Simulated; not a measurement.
For SnSeS (P3m1, No. 156, 3 atoms in the cell; start mp-1218912), PBE-D3(BJ) (PAW) gives:

* **lattice constant a**: 3.754 Å
* **c axis length**: 5.912 Å
* **cohesive energy**: 3.62 eV/atom

Problem. What does r²SCAN+rVV10 (plane waves, PAW) give for the same quantities?

Solution. 
- lattice constant a: 3.744 Å (shrinks by 0.3 %)
- lattice parameter c: 6.099 Å (increases by 3.2 %)
- cohesive energy: 3.55 eV/atom (shrinks by 0.07 eV/atom)

Changes are worked out from the printed values.

Unless a cell is named, each level is at its own relaxed cell (PBE-D3(BJ) 24.05, r²SCAN+rVV10 24.68 Å³/atom).

Levels without +SOC leave out spin–orbit coupling, which shifts energies and cells of such heavy elements.

Caveats: the relaxation could not lower the start's symmetry, so the cell can be a saddle point above a distorted one (PBE-D3(BJ), r²SCAN+rVV10). The program's density-functional and Hartree–Fock values are scalar-relativistic unless marked +SOC, with PAW data made under PBE.

A start named mp-… is a Materials Project structure, which need not be a measured phase.
